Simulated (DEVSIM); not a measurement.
System: Ti/Ta2O5/p-Ge capacitor, at 300 K.

| layer (left to right) | material | thickness (nm) | Na (cm⁻³) |
|---|---|---|---|
| 1 | Ta2O5 | 15.0 | - |
| 2 | Ge | 1800 | 1.1e17 |

Metal gate on the left, work function 4.33 eV. Fixed charge at the semiconductor interface 0 cm⁻² (in units of +e); no interface traps.

Constants are typed, rounded textbook-type inputs, not results; the design itself was drawn at random and stands for no fabricated device. Values at 300 K.

| parameter | Ta2O5 | Ge |
|---|---|---|
| gap (eV) | 4.4 | 0.664 |
| affinity (eV) | 3.3 | 4 |
| permittivity | 24 | 16 |
| Nc (cm⁻³) | - | 1.04e19 |
| Nv (cm⁻³) | - | 6e18 |

Simulated with DEVSIM: 1D Poisson equation in equilibrium, Boltzmann statistics, complete ionisation; no quantum confinement or tunnelling. Metal contacts follow the ideal Schottky-Mott rule: no Fermi-level pinning, no interface dipoles.

### Question
Tabulate band edges, carrier densities and field at 0.1 V on the gate.

### Answer
Energies count from the Fermi level of the right contact; mesh points crowd at the junctions.

```csv
x (μm),Ec (eV),Ev (eV),n (cm⁻³),p (cm⁻³),field (V/cm)
0.000,0.930,-3.470,< 1e2,< 1e2,50000
0.001282,0.936,-3.463,< 1e2,< 1e2,50000
0.003755,0.949,-3.451,< 1e2,< 1e2,50000
0.008229,0.971,-3.429,< 1e2,< 1e2,50000
0.01292,0.995,-3.405,< 1e2,< 1e2,50000
0.01459,1.003,-3.397,< 1e2,< 1e2,50000
0.01564,0.310,-0.354,6.4e13,6.9e12,75000
0.01882,0.333,-0.331,2.6e13,1.7e13,71000
0.02469,0.373,-0.291,5.7e12,7.7e13,63000
0.03748,0.444,-0.220,3.6e11,1.2e15,48000
0.06535,0.532,-0.132,1.2e10,3.6e16,17000
0.1561,0.561,-0.103,4.0e9,1.1e17,46
0.3237,0.561,-0.103,4.0e9,1.1e17,≈ 0
0.6890,0.561,-0.103,4.0e9,1.1e17,≈ 0
1.388,0.561,-0.103,4.0e9,1.1e17,≈ 0
1.620,0.561,-0.103,4.0e9,1.1e17,≈ 0
1.723,0.561,-0.103,4.0e9,1.1e17,≈ 0
1.773,0.561,-0.103,4.0e9,1.1e17,≈ 0
1.801,0.561,-0.103,4.0e9,1.1e17,≈ 0
1.809,0.561,-0.103,4.0e9,1.1e17,≈ 0
1.813,0.561,-0.103,4.0e9,1.1e17,≈ 0
1.815,0.561,-0.103,4.0e9,1.1e17,≈ 0
```
